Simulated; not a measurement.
Surface energy of the (11-21) surface of wurtzite GaN in its 1x1 cell (cut with top plane Ga + N, bottom plane Ga + N), relaxed from an ideal cut (the real face may reconstruct), with unlike faces, outermost plane spacing 0.19 Å in the ideal cut, from a spin-polarised start, worked from total energies, which count from the potentials' own zero.

These are PBE (plane waves to 420 eV, PAW) values and carry that method's errors.

Model: 32-atom slab, Ga16N16, 11.7 Å thick at the start, 5x5x1 mesh, Fermi-Dirac 0.025 eV, dipole correction, all atoms relaxed; no symmetry held; spin-polarised from one start with parallel moments (other orders not tried), ending with about 1.7 μB a cell, a value that depends on the mesh; orders that need a larger cell were not tried, no spin-orbit, no U. The slab shows no gap over 0.04 eV on its mesh.

```
quantity                                                value
---------------------------------------------  --------------
slab, Ga16N16                                  -66677.2726 eV
bulk cell, Ga2N2, on the slab's in-plane mesh   -8335.8374 eV
area of one face                                    30.574 Å²
```

**Question.** What surface energy follows, as the mean over the slab's two faces?

**Answer.** the slab holds N = 8 bulk cells, so E(slab) − N·E(bulk) = 9.426 eV. Divided by 2A = 61.15 Å² this is 154.2 meV/Å², and with 1 eV/Å² = 16.02 J/m², γ = 2.47 J/m².
